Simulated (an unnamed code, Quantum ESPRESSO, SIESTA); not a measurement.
# One structure in several programs: WC (P-6m2, 2 atoms in the cell)

Relaxation of cell and atoms.

```xyz
2
Lattice="2.8443 0.0000 0.0000 -1.4221 2.4632 0.0000 0.0000 0.0000 2.7690" Properties=species:S:1:pos:R:3 pbc="T T T"
W      0.0000     0.0000     0.0000
C      1.4221     0.8211     1.3845
```

Shared settings, as the unnamed code writes them: kpoints.mp_grid.grid = 9 9 8; scf.occupations.method = fermi_dirac; scf.occupations.width = 0.1 eV. Potentials and cutoffs stand in the table.

```json
[
 {"code": "Quantum ESPRESSO", "model": "PBE, SSSP 1.1.2 efficiency (PBE) pseudopotentials", "final volume (Å³/atom)": "10.49", "cutoff": "45 Ry"},
 {"code": "unnamed code", "model": "PBE, default PAW files", "final volume (Å³/atom)": "10.53", "cutoff": "420 eV"},
 {"code": "SIESTA", "model": "GGA PBE, numerical atomic orbitals TZP, PseudoDojo PBE standard norm-conserving potentials (rewritten from UPF to PSML)", "final volume (Å³/atom)": "10.56", "cutoff": "grid 350 Ry"}
]
```

On the unnamed code's run: spin-orbit coupling is off. Spin polarisation is off.

The spread over the programs that give each value: final volume within 0.07 Å³/atom.

SIESTA uses small atom-centred bases, whose incompleteness enters pressures, forces and empty levels differently from a plane-wave cutoff. The programs treat the finite-basis stress differently while the cell relaxes: the unnamed code adds an estimate of it.

The starting cell comes from a database of computed structures (which also holds hypothetical and non-ambient phases and stackings), without a prior relaxation at this level. Its lattice was rescaled by a random factor within 2.5 % of one.

Left out of this page: GPAW (not drawn, or without a comparable value).

Keys are those of the unnamed code.
